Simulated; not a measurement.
A structure of TiAl (1 0 1) on monoclinic HfO2 (1 0 0), one O vacancy in the substrate at each interface (film strained to the substrate, faces as cut) off equilibrium:

```yaml
crystal:
  lattice:
    - [5.35245, 0.00000, 0.01319]
    - [0.00000, 5.21201, -0.03888]
    - [0.50989, 1.54358, 25.28068]
  atoms:
    - { symbol: Hf, position: [0.32473, 0.44944, 0.18096] }
    - { symbol: Hf, position: [0.02713, 0.40137, 0.06914] }
    - { symbol: Hf, position: [0.50802, 0.96752, 0.07011] }
    - { symbol: Hf, position: [0.82704, 0.86972, 0.17945] }
    - { symbol: O, position: [0.51213, 0.73873, 0.13995] }
    - { symbol: O, position: [0.83036, 0.09491, 0.10841] }
    - { symbol: O, position: [0.32626, 0.23759, 0.11242] }
    - { symbol: O, position: [0.00821, 0.59328, 0.13883] }
    - { symbol: O, position: [0.56379, 0.16083, 0.21437] }
    - { symbol: O, position: [0.30220, 0.67060, 0.04532] }
    - { symbol: O, position: [0.06173, 0.14510, 0.21490] }
    - { symbol: Hf, position: [0.14216, 0.40295, 0.38098] }
    - { symbol: Hf, position: [0.83118, 0.35002, 0.27089] }
    - { symbol: Hf, position: [0.33186, 0.93033, 0.27084] }
    - { symbol: Hf, position: [0.64191, 0.82213, 0.38086] }
    - { symbol: O, position: [0.32345, 0.69941, 0.33926] }
    - { symbol: O, position: [0.64986, 0.05335, 0.31165] }
    - { symbol: O, position: [0.15091, 0.20841, 0.31153] }
    - { symbol: O, position: [0.82409, 0.54745, 0.33919] }
    - { symbol: O, position: [0.37900, 0.10795, 0.41485] }
    - { symbol: O, position: [0.59475, 0.64371, 0.23621] }
    - { symbol: O, position: [0.09476, 0.65363, 0.23532] }
    - { symbol: O, position: [0.87835, 0.10008, 0.41469] }
    - { symbol: Hf, position: [0.94477, 0.33904, 0.58203] }
    - { symbol: Hf, position: [0.64934, 0.29762, 0.47010] }
    - { symbol: Hf, position: [0.14891, 0.87979, 0.47253] }
    - { symbol: Hf, position: [0.46727, 0.77396, 0.58189] }
    - { symbol: O, position: [0.13984, 0.65771, 0.54293] }
    - { symbol: O, position: [0.46807, 0.00438, 0.51108] }
    - { symbol: O, position: [0.97635, 0.16953, 0.50957] }
    - { symbol: O, position: [0.64298, 0.50030, 0.53983] }
    - { symbol: O, position: [0.40998, 0.58942, 0.43643] }
    - { symbol: O, position: [0.91048, 0.60942, 0.43595] }
    - { symbol: O, position: [0.72297, 0.02927, 0.60097] }
    - { symbol: Ti, position: [0.44491, 0.50895, 0.69223] }
    - { symbol: Ti, position: [0.95130, 0.52416, 0.69068] }
    - { symbol: Al, position: [0.20019, 0.02309, 0.68630] }
    - { symbol: Al, position: [0.69881, 0.02244, 0.68636] }
    - { symbol: Ti, position: [0.43465, 0.20293, 0.78109] }
    - { symbol: Ti, position: [0.93576, 0.21149, 0.77790] }
    - { symbol: Al, position: [0.18681, 0.71082, 0.78095] }
    - { symbol: Al, position: [0.68445, 0.71027, 0.78068] }
    - { symbol: Ti, position: [0.42261, 0.88748, 0.87566] }
    - { symbol: Ti, position: [0.92372, 0.90521, 0.87014] }
    - { symbol: Al, position: [0.17414, 0.39569, 0.87233] }
    - { symbol: Al, position: [0.66848, 0.39401, 0.87181] }
    - { symbol: Ti, position: [0.40683, 0.59224, 0.97078] }
    - { symbol: Ti, position: [0.90102, 0.60668, 0.95835] }
    - { symbol: Al, position: [0.15523, 0.10096, 0.96377] }
    - { symbol: Al, position: [0.66442, 0.09697, 0.96400] }
```

These are PBE (plane waves to 420 eV, PAW) values and carry that method's errors. No spin–orbit coupling; the runs are not spin-polarised. Its k-point mesh 5×5×1, Fermi–Dirac width 0.05 eV.

Problem. What forces act on the atoms (eV/Å, in the order given), and what is the pressure?

Solution. 
| atom | Fx | Fy | Fz |
|---|---|---|---|
| Hf1 | 0.166 | -0.096 | 0.248 |
| Hf2 | 0.349 | -0.438 | 0.600 |
| Hf3 | -0.131 | 0.288 | 0.838 |
| Hf4 | 0.164 | 0.117 | 0.460 |
| O5 | 0.021 | 0.132 | -0.571 |
| O6 | -0.095 | 0.110 | -0.637 |
| O7 | -0.242 | -0.224 | -0.706 |
| O8 | -0.151 | -0.121 | -0.580 |
| O9 | 0.051 | -0.027 | -0.015 |
| O10 | -0.208 | -0.258 | -0.464 |
| O11 | 0.025 | -0.028 | -0.024 |
| Hf12 | 0.173 | 0.063 | 0.274 |
| Hf13 | -0.173 | -0.111 | -0.275 |
| Hf14 | -0.200 | 0.045 | -0.292 |
| Hf15 | 0.190 | -0.036 | 0.268 |
| O16 | 0.014 | 0.060 | -0.128 |
| O17 | -0.005 | -0.083 | 0.145 |
| O18 | 0.026 | 0.056 | 0.139 |
| O19 | -0.018 | -0.090 | -0.130 |
| O20 | 0.057 | 0.061 | -0.019 |
| O21 | -0.012 | -0.093 | -0.020 |
| O22 | -0.019 | 0.044 | -0.010 |
| O23 | -0.005 | -0.071 | -0.045 |
| Hf24 | -0.824 | 0.239 | -0.766 |
| Hf25 | -0.208 | 0.194 | -0.201 |
| Hf26 | -0.193 | -0.160 | -0.367 |
| Hf27 | 0.271 | -0.810 | -0.369 |
| O28 | 0.120 | -0.080 | 0.407 |
| O29 | -0.047 | -0.086 | 0.411 |
| O30 | 0.097 | 0.106 | 0.361 |
| O31 | 0.279 | 0.206 | 0.656 |
| O32 | -0.014 | -0.018 | 0.001 |
| O33 | -0.040 | 0.003 | 0.009 |
| O34 | 0.364 | 0.467 | 0.696 |
| Ti35 | 0.165 | 0.461 | 0.007 |
| Ti36 | -0.168 | 0.376 | 0.523 |
| Al37 | 0.033 | 0.004 | -0.126 |
| Al38 | -0.035 | -0.179 | -1.192 |
| Ti39 | 0.048 | -0.057 | 0.316 |
| Ti40 | -0.087 | -0.181 | 0.231 |
| Al41 | -0.023 | -0.052 | -0.146 |
| Al42 | 0.019 | -0.017 | -0.034 |
| Ti43 | 0.038 | 0.109 | -0.522 |
| Ti44 | -0.025 | 0.035 | 0.148 |
| Al45 | -0.067 | 0.075 | 0.045 |
| Al46 | 0.133 | 0.168 | 0.135 |
| Ti47 | -0.141 | -0.456 | 0.893 |
| Ti48 | -0.095 | 0.105 | -0.125 |
| Al49 | 0.282 | 0.274 | 0.254 |
| Al50 | 0.141 | -0.026 | -0.301 |

Pressure: -0.25 GPa.
